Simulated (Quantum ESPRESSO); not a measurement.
## Worked example: self-consistent single point of Sc2Si3 (Amm2, 5 atoms in the cell) in Quantum ESPRESSO

Method: PBEsol, PseudoDojo standard norm-conserving (PBESOL) pseudopotentials (plane waves; Quantum ESPRESSO).

Input:

```fortran
&control
 calculation = 'scf'
 prefix = 'sc2si3'
 outdir = './tmp'
 pseudo_dir = './'
 tprnfor = .true.
 tstress = .true.
/
&system
 ibrav = 0
 nat = 5
 ntyp = 2
 ecutwfc = 80
 occupations = 'smearing'
 smearing = 'cold'
 degauss = 0.0036749
/
&electrons
 conv_thr = 1e-10
 mixing_beta = 0.7
/
ATOMIC_SPECIES
Sc    44.9559  Sc.upf
Si    28.0850  Si.upf
ATOMIC_POSITIONS angstrom
Sc    4.8916977502    0.0000000000    0.0002823276
Sc    1.5128922498    0.0000000000    0.0002823276
Si    3.2022950000    0.0000000000    4.7054129454
Si    0.0000000000    0.0000000000    2.3532005460
Si    3.2022950000    0.0000000000    2.3516477442
K_POINTS automatic
4 8 8  0 0 0
CELL_PARAMETERS angstrom
   6.4045900000     0.0000000000     0.0000000000
   0.0000000000     2.0413050000     3.5290950000
   0.0000000000    -2.0413050000     3.5290950000
```

Output, abridged:

```
     Message from routine setup:
     using ibrav=0 with symmetry is DISCOURAGED, use correct ibrav instead
     G-vector sticks info
     --------------------
     sticks:   dense  smooth     PW     G-vecs:    dense   smooth      PW
     Sum        2367    2367    699                60109    60109    9615

     bravais-lattice index     =            0
     lattice parameter (alat)  =      12.1029  a.u.
     unit-cell volume          =     622.7148 (a.u.)^3
     number of atoms/cell      =            5
     number of atomic types    =            2
     number of electrons       =        34.00
     number of Kohn-Sham states=           21
     kinetic-energy cutoff     =      80.0000  Ry
     charge density cutoff     =     320.0000  Ry
     scf convergence threshold =      1.0E-10
     mixing beta               =       0.7000
     number of iterations used =            8  plain     mixing
     Exchange-correlation= PBESOL
                           (   1   4  10   8   0   0   0)

     crystal axes: (cart. coord. in units of alat)
               a(1) = (   1.000000   0.000000   0.000000 )
               a(2) = (   0.000000   0.318725   0.551026 )
               a(3) = (   0.000000  -0.318725   0.551026 )

     reciprocal axes: (cart. coord. in units 2 pi/alat)
               b(1) = (  1.000000  0.000000 -0.000000 )
               b(2) = ( -0.000000  1.568749  0.907398 )
               b(3) = (  0.000000 -1.568749  0.907398 )

     ./Sc.upf
     Pseudo is Norm-conserving + core correction, Zval = 11.0
     Using radial grid of 1642 points,  6 beta functions with:

     ./Si.upf
     Pseudo is Norm-conserving + core correction, Zval =  4.0
     Using radial grid of 1510 points,  6 beta functions with:

     atomic species   valence    mass     pseudopotential
     Sc               11.00    44.95590     Sc( 1.00)
     Si                4.00    28.08500     Si( 1.00)

      4 Sym. Ops. (no inversion) found

   Cartesian axes

     site n.     atom                  positions (alat units)
         1        Sc     tau(   1) = (   0.7637800   0.0000000   0.0000441  )
         2        Sc     tau(   2) = (   0.2362200   0.0000000   0.0000441  )
         3        Si     tau(   3) = (   0.5000000   0.0000000   0.7346939  )
         4        Si     tau(   4) = (   0.0000000   0.0000000   0.3674241  )
         5        Si     tau(   5) = (   0.5000000   0.0000000   0.3671816  )

     number of k points=    63  Marzari-Vanderbilt smearing, width (Ry)=  0.0037
                       cart. coord. in units 2pi/alat
        k(    1) = (   0.0000000   0.0000000   0.0000000), wk =   0.0078125
        k(    2) = (   0.0000000  -0.1960936   0.1134248), wk =   0.0312500
        k(    3) = (   0.0000000  -0.3921872   0.2268496), wk =   0.0312500
   [... 60 lines left out ...]

     Dense  grid:    60109 G-vectors     FFT dimensions: (  72,  45,  45)

     Initial potential from superposition of free atoms

     starting charge      33.9933, renormalised to      34.0000

     Self-consistent Calculation

     iteration #  1     ecut=    80.00 Ry     beta= 0.70
     Davidson diagonalization with overlap
     ethr =  1.00E-02,  avg # of iterations =  2.4

     Threshold (ethr) on eigenvalues was too large:
     Diagonalizing with lowered threshold

     Davidson diagonalization with overlap
     ethr =  1.93E-04,  avg # of iterations =  5.8

     total energy              =    -218.84647848 Ry
     estimated scf accuracy    <       0.07480272 Ry

     iteration #  2     ecut=    80.00 Ry     beta= 0.70
     Davidson diagonalization with overlap
     ethr =  2.20E-04,  avg # of iterations =  4.4

     total energy              =    -218.84993385 Ry
     estimated scf accuracy    <       0.04017624 Ry

     iteration #  3     ecut=    80.00 Ry     beta= 0.70
     Davidson diagonalization with overlap
     ethr =  1.18E-04,  avg # of iterations =  4.2

     total energy              =    -218.85893134 Ry
     estimated scf accuracy    <       0.01909510 Ry

   [... 10 blocks of this kind left out ...]

     iteration # 14     ecut=    80.00 Ry     beta= 0.70
     Davidson diagonalization with overlap
     ethr =  2.48E-12,  avg # of iterations =  1.6

     total energy              =    -218.86347138 Ry
     estimated scf accuracy    <          3.1E-10 Ry

     iteration # 15     ecut=    80.00 Ry     beta= 0.70
     Davidson diagonalization with overlap
     c_bands:  1 eigenvalues not converged
     c_bands:  1 eigenvalues not converged
     ethr =  9.00E-13,  avg # of iterations =  5.1

     End of self-consistent calculation

          k = 0.0000 0.0000 0.0000 (  7451 PWs)   bands (ev):

   -39.5268 -39.4945 -18.3896 -18.2944 -18.2931 -18.2579 -18.2566 -18.0758
    -2.3972   2.2342   3.9933   6.2317   6.2438   8.4896   8.4925   8.6792
     9.2361  10.1684  10.1793  10.3513  10.3607

          k = 0.0000-0.1961 0.1134 (  7519 PWs)   bands (ev):

   -39.5264 -39.4942 -18.3878 -18.3011 -18.2950 -18.2633 -18.2582 -18.0752
    -2.2303   2.3097   4.1743   5.1306   6.0172   8.1931   8.5788   9.1111
     9.5940   9.7128  10.5029  10.5229  10.5642

   [... 61 blocks of this kind left out ...]

     the Fermi energy is     9.3720 ev

!    total energy              =    -218.86347138 Ry
     estimated scf accuracy    <          3.1E-11 Ry
     smearing contrib. (-TS)   =      -0.00003517 Ry
     internal energy E=F+TS    =    -218.86343621 Ry

     The total energy is F=E-TS. E is the sum of the following terms:
     one-electron contribution =     -77.20157308 Ry
     hartree contribution      =      49.57652012 Ry
     xc contribution           =     -41.51071390 Ry
     ewald contribution        =    -149.72766935 Ry

     convergence has been achieved in  15 iterations

     Forces acting on atoms (cartesian axes, Ry/au):

     atom    1 type  1   force =    -0.00588059    0.00000000   -0.00013043
     atom    2 type  1   force =     0.00588059    0.00000000   -0.00013043
     atom    3 type  2   force =     0.00000000    0.00000000    0.00019901
     atom    4 type  2   force =     0.00000000    0.00000000    0.00015500
     atom    5 type  2   force =     0.00000000    0.00000000   -0.00009315

     Total force =     0.008323     Total SCF correction =     0.000004

          total   stress  (Ry/bohr**3)                   (kbar)     P=      -30.02
  -0.00021836   0.00000000   0.00000000          -32.12        0.00        0.00
   0.00000000  -0.00020043   0.00000000            0.00      -29.48        0.00
   0.00000000   0.00000000  -0.00019336            0.00        0.00      -28.44

   JOB DONE.
```

The run converged in 15 iterations.

The starting cell comes from a database of computed structures (which also holds hypothetical and non-ambient phases and stackings), without a prior relaxation at this level. With a pressure of about -3 GPa the cell is away from its equilibrium volume at this level.

Cost on one core of a shared machine: roughly 4 min.
